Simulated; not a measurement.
A 244-atom cell of Al on the Si site + Na interstitial in alpha quartz, charge 0, off equilibrium (a step of a relaxation). Calculation: PBE, PAW (plane waves to 420 eV). Γ-point k-points, no spin polarisation. The relaxation began from host sites, with small random moves. Other starts of this defect can end lower.

```
244
Lattice="15.063 0.000 0.000 -7.532 13.045 0.000 0.000 0.000 16.529" Properties=species:S:1:pos:R:3 pbc="T T T"
Al    -0.968     1.931     1.730
Si     2.412     0.050     3.639
Si     1.483     2.248    -0.080
O     -0.928     3.230     2.932
O      0.565     1.610     1.054
O      1.475     1.163     4.361
O      0.873     3.716     4.864
O      3.373     0.728     2.511
O      2.965     2.558     0.555
Si    -1.229     2.074     7.337
Si     2.405    -0.031     9.204
Si     1.308     2.296     5.516
O     -1.068     3.217     8.482
O      0.178     1.795     6.580
O      1.453     1.087     9.899
O      0.833     3.627    10.322
O      3.367     0.655     8.083
O      2.718     2.526     6.288
Si    -1.194     2.058    12.864
Si     2.494    -0.015    14.614
Si     1.319     2.247    11.033
O     -1.047     3.200    14.011
O      0.240     1.768    12.153
O      1.601     1.194    15.206
O      0.890     3.644    15.836
O      3.481     0.607    13.472
O      2.759     2.520    11.738
Si    -3.724     6.446     1.860
Si    -0.053     4.347     3.671
Si    -1.216     6.567     0.032
O     -3.580     7.620     2.965
O     -2.300     6.098     1.164
O     -1.055     5.459     4.345
O     -1.690     8.001     4.811
O      0.941     5.068     2.598
O      0.212     6.863     0.741
Si    -3.719     6.400     7.327
Si    -0.111     4.323     9.195
Si    -1.205     6.603     5.491
O     -3.567     7.558     8.456
O     -2.301     6.104     6.593
O     -1.066     5.432     9.901
O     -1.660     7.989    10.279
O      0.831     5.015     8.062
O      0.214     6.875     6.234
Si    -3.731     6.435    12.841
Si    -0.096     4.308    14.729
Si    -1.198     6.613    11.015
O     -3.597     7.584    13.985
O     -2.295     6.165    12.130
O     -1.070     5.399    15.443
O     -1.720     7.941    15.854
O      0.805     5.030    13.577
O      0.229     6.887    11.739
Si    -6.218    10.813     1.829
Si    -2.617     8.718     3.683
Si    -3.692    10.976     0.004
O     -6.091    11.993     2.942
O     -4.780    10.530     1.129
O     -3.581     9.823     4.377
O     -4.188    12.377     4.768
O     -1.661     9.411     2.564
O     -2.259    11.249     0.720
Si    -6.231    10.767     7.346
Si    -2.613     8.676     9.154
Si    -3.722    11.000     5.492
O     -6.089    11.914     8.490
O     -4.803    10.521     6.611
O     -3.570     9.781     9.863
O     -4.197    12.311    10.338
O     -1.686     9.374     8.011
O     -2.288    11.263     6.209
Si    -6.217    10.745    12.847
Si    -2.630     8.667    14.718
Si    -3.713    10.918    11.020
O     -6.023    11.919    13.953
O     -4.800    10.411    12.121
O     -3.571     9.787    15.425
O     -4.145    12.351    15.795
O     -1.657     9.358    13.610
O     -2.283    11.175    11.748
Si     3.905     2.091     1.799
Si     7.456     0.033     3.657
Si     6.379     2.271    -0.018
O      3.961     3.265     2.930
O      5.398     1.810     1.199
O      6.494     1.139     4.360
O      5.825     3.665     4.808
O      8.408     0.737     2.529
O      7.861     2.544     0.609
Si     3.825     2.043     7.372
Si     7.366    -0.017     9.193
Si     6.316     2.283     5.505
O      3.982     3.204     8.504
O      5.242     1.776     6.616
O      6.426     1.112     9.885
O      5.912     3.691    10.283
O      8.304     0.679     8.055
O      7.743     2.572     6.238
Si     3.864     2.060    12.843
Si     7.417    -0.009    14.676
Si     6.371     2.304    10.994
O      3.950     3.203    14.004
O      5.317     1.881    12.149
O      6.462     1.100    15.385
O      5.863     3.647    15.823
O      8.351     0.686    13.536
O      7.832     2.534    11.664
Si     1.329     6.448     1.851
Si     4.891     4.369     3.671
Si     3.844     6.640    -0.013
O      1.405     7.641     2.958
O      2.764     6.225     1.126
O      3.930     5.468     4.383
O      3.304     8.013     4.808
O      5.856     5.080     2.570
O      5.283     6.910     0.697
Si     1.296     6.402     7.355
Si     4.907     4.351     9.185
Si     3.797     6.635     5.510
O      1.410     7.563     8.492
O      2.740     6.155     6.650
O      3.940     5.436     9.912
O      3.313     7.985    10.321
O      5.809     5.070     8.037
O      5.241     6.922     6.203
Si     1.296     6.407    12.874
Si     4.897     4.329    14.701
Si     3.805     6.610    11.036
O      1.429     7.574    14.003
O      2.735     6.135    12.166
O      3.958     5.445    15.416
O      3.388     8.011    15.773
O      5.830     5.025    13.559
O      5.242     6.893    11.740
Si    -1.173    10.779     1.835
Si     2.376     8.723     3.674
Si     1.330    10.976    -0.009
O     -1.011    11.957     2.949
O      0.250    10.488     1.107
O      1.442     9.848     4.382
O      0.870    12.402     4.798
O      3.338     9.383     2.540
O      2.752    11.266     0.726
Si    -1.218    10.777     7.333
Si     2.359     8.676     9.196
Si     1.322    11.011     5.514
O     -1.121    11.918     8.492
O      0.229    10.553     6.630
O      1.402     9.787     9.897
O      0.783    12.336    10.318
O      3.297     9.377     8.066
O      2.754    11.259     6.243
Si    -1.198    10.734    12.878
Si     2.406     8.690    14.668
Si     1.290    10.959    11.021
O     -1.072    11.920    13.986
O      0.241    10.477    12.168
O      1.479     9.813    15.393
O      0.839    12.354    15.808
O      3.319     9.366    13.502
O      2.740    11.247    11.697
Si     8.865     2.114     1.804
Si    12.416    -0.028     3.700
Si    11.427     2.275    -0.059
O      8.910     3.301     2.938
O     10.377     1.942     1.200
O     11.470     1.161     4.369
O     10.763     3.637     4.805
O     13.323     0.616     2.569
O     12.865     2.520     0.600
Si     8.790     2.067     7.377
Si    12.427     0.005     9.189
Si    11.289     2.266     5.561
O      8.946     3.227     8.507
O     10.229     1.767     6.671
O     11.481     1.125     9.890
O     10.869     3.664    10.317
O     13.346     0.686     8.028
O     12.721     2.584     6.251
Si     8.858     2.065    12.837
Si    12.398    -0.022    14.681
Si    11.372     2.287    11.027
O      8.943     3.239    13.963
O     10.317     1.805    12.171
O     11.403     1.056    15.394
O     10.882     3.637    15.759
O     13.333     0.686    13.550
O     12.814     2.564    11.724
Si     6.339     6.448     1.842
Si     9.794     4.412     3.725
Si     8.837     6.613     0.000
O      6.477     7.626     2.959
O      7.777     6.146     1.145
O      8.850     5.511     4.415
O      8.337     8.070     4.830
O     10.833     5.081     2.637
O     10.270     6.878     0.723
Si     6.287     6.465     7.360
Si     9.909     4.347     9.193
Si     8.800     6.694     5.550
O      6.393     7.625     8.495
O      7.753     6.226     6.696
O      8.964     5.468     9.891
O      8.321     8.007    10.310
O     10.834     5.024     8.031
O     10.271     6.893     6.201
Si     6.316     6.413    12.866
Si     9.910     4.341    14.665
Si     8.820     6.634    11.021
O      6.444     7.569    14.007
O      7.754     6.152    12.152
O      8.969     5.442    15.406
O      8.358     7.994    15.822
O     10.832     5.049    13.526
O     10.258     6.925    11.720
Si     3.808    10.787     1.871
Si     7.402     8.752     3.678
Si     6.318    10.980     0.015
O      3.876    11.906     3.053
O      5.260    10.553     1.177
O      6.429     9.849     4.378
O      5.757    12.360     4.911
O      8.365     9.443     2.566
O      7.769    11.252     0.691
Si     3.808    10.755     7.378
Si     7.391     8.715     9.178
Si     6.295    10.972     5.553
O      3.946    11.917     8.513
O      5.248    10.448     6.686
O      6.465     9.855     9.867
O      5.862    12.390    10.320
O      8.356     9.371     8.038
O      7.740    11.249     6.241
Si     3.808    10.760    12.826
Si     7.388     8.689    14.712
Si     6.337    10.999    11.016
O      3.924    11.903    13.977
O      5.253    10.509    12.126
O      6.429     9.778    15.447
O      5.832    12.340    15.799
O      8.316     9.395    13.578
O      7.773    11.250    11.732
Na    -3.113     3.066     2.684
```

Q: Which atoms (counted from 1) feel the largest forces, and how much energy is released by the end of this relaxation?

A: 
```tsv
atom	Fx	Fy	Fz	size (eV/Å)
Al1	0.17	-0.25	0.04	0.31
Na244	-0.12	0.07	0.24	0.28
Si191	-0.20	-0.07	0.16	0.26
O170	0.17	0.04	-0.16	0.24
```
Relaxation lowers the energy by 0.15 eV.
